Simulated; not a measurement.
Pair distribution function (Mg-O) of MgO (rock salt), cell Mg32O32, started from the crystal, held near 10 GPa [in the run: it stayed crystalline; mean temperature 314 K (target 300 K); density 3.66 g/cm³; Γ point only, which a denser mesh shifts by 0.0 GPa in pressure and 0.00 eV/Å in forces], from MD at 314 K. The numbers are results of PBE (plane waves, PAW), not measurements. Volume per atom 9.16 Å³, mean pressure 10.3 GPa.

```
r (Å) | g(r)
     1.30 |  0.00
     1.34 |  0.00
     1.38 |  0.00
     1.42 |  0.00
     1.46 |  0.00
     1.50 |  0.00
     1.54 |  0.00
     1.58 |  0.00
     1.62 |  0.00
     1.66 |  0.00
     1.70 |  0.00
     1.74 |  0.00
     1.78 |  0.00
     1.82 |  0.00
     1.86 |  0.01
     1.90 |  0.13
     1.94 | ## 0.85
     1.98 | ######## 3.20
     2.02 | ################### 7.40
     2.06 | ############################# 11.2
     2.10 | ############################## 11.4
     2.14 | ###################### 8.40
     2.18 | ############ 4.66
     2.22 | ##### 1.89
     2.26 | ## 0.64
     2.30 |  0.17
     2.34 |  0.03
     2.38 |  0.01
     2.42 |  0.00
     2.46 |  0.00
     2.50 |  0.00
     2.54 |  0.00
     2.58 |  0.00
     2.62 |  0.00
     2.66 |  0.00
     2.70 |  0.00
     2.74 |  0.00
     2.78 |  0.00
     2.82 |  0.00
     2.86 |  0.00
     2.90 |  0.00
     2.94 |  0.00
     2.98 |  0.00
     3.02 |  0.00
     3.06 |  0.00
     3.10 |  0.00
     3.14 |  0.00
     3.18 |  0.00
     3.22 |  0.00
     3.26 |  0.00
     3.30 |  0.00
     3.34 |  0.00
     3.38 |  0.03
     3.42 |  0.10
     3.46 | # 0.42
     3.50 | ### 1.20
     3.54 | ####### 2.61
     3.58 | ########### 4.10
     3.62 | ############# 4.80
     3.66 | ########### 4.24
     3.70 | ####### 2.70
     3.74 | #### 1.35
     3.78 | # 0.47
     3.82 |  0.13
     3.86 |  0.03
     3.90 |  0.00
     3.94 |  0.00
     3.98 |  0.00
     4.02 |  0.00
     4.06 |  0.00
     4.10 |  0.00
     4.14 |  0.00
```

**Question.** From these data, give where the first shell ends and the number of neighbours in it.

**Answer.** g is nil from 2.4 to 3.3 Å, so any cut there serves; 6.0 O round each Mg and 6.0 Mg round each O in the shell, from n = 4πρ∫r²g(r)dr, where ρ is the number density of the neighbouring species alone, half that of all atoms.
